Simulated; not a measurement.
```xyz
20
Lattice="2.6210 -4.5308 0.0070 2.6107 1.4970 4.7121 -5.2903 -3.0557 4.7700" Properties=species:S:1:pos:R:3 pbc="T T T"
Zn    -2.6447    -1.5489     4.3070
Zn     2.6154    -1.4710     4.3051
Zn    -0.0349    -0.0097     5.1751
Zn    -2.6740    -4.6185     5.1841
Sn    -2.6466    -1.5261     7.3908
Ti    -0.0609    -3.0690     2.6582
Sn    -0.0330    -0.0326     2.0913
Ti     0.0024    -3.0205     6.8310
O     -1.7371    -3.1725     3.4617
O      3.4103    -3.2084     3.5296
O      1.6785    -2.9170     6.0274
O     -3.4689    -2.8811     5.9595
O      0.9346    -4.4651     3.4959
O     -1.5660    -3.0059     8.2791
O     -0.9931    -1.6243     5.9932
O      1.5075    -3.0836     1.2100
O      0.7283    -4.3782     8.2917
O      0.6960    -1.5101     3.4640
O     -0.7869    -1.7113     1.1974
O     -0.7546    -4.5793     6.0251
```

Values marked by level come from PBE (plane waves to 420 eV, PAW); PBE with spin-orbit coupling (plane waves to 420 eV, PAW); HSE06 (plane waves to 420 eV, PAW). Geometries and values that name no level are of the first. Values not marked SOC have no spin–orbit coupling; the runs are not spin-polarised. Its k-point mesh 5×4×3, Fermi–Dirac width 0.01 eV. HSE06 ran on meshes of its own (3×3×2); its edges and gaps are taken over the mesh and over extra points off it, mostly where PBE has its edges.

Question: Give the composition and order of this alloy cell, and its volume, bond lengths and gap.

Answer: A 20-atom cell of Zn(Sn,Ti)O3 started in the ilmenite structure, site fractions Sn 0.500, Ti 0.500, short-range order -0.33 among the nearest mixed sites of the first mixed sublattice (0 is random, a negative value favours unlike neighbours), space group P-1 at the end.
- volume per atom = 11.29 Å³
- O–Zn bonds (within 1.22 times the sum of covalent radii) = 2.108 Å on average, from 2.009 to 2.277 (18; the longer Zn–O contacts of the distorted octahedra fall outside this cutoff)
- O–Sn bonds (within 1.22 times the sum of covalent radii) = 2.100 Å on average, from 2.036 to 2.167 (12)
- O–Ti bonds (within 1.22 times the sum of covalent radii) = 2.005 Å on average, from 1.862 to 2.135 (12)
- Ti–Zn contacts between neighbouring cations, not chemical bonds (within 1.22 times the sum of covalent radii) = 3.308 Å on average, from 3.068 to 3.436 (6)
- PBE gap over the mesh and listed points off it = 2.49 eV
- HSE06 gap over the 3×3×2 mesh and listed points off it = 4.16 eV
- PBE+SOC gap on the 5×4×3 mesh = 2.51 eV (PBE without SOC on the same mesh: 2.51 eV)
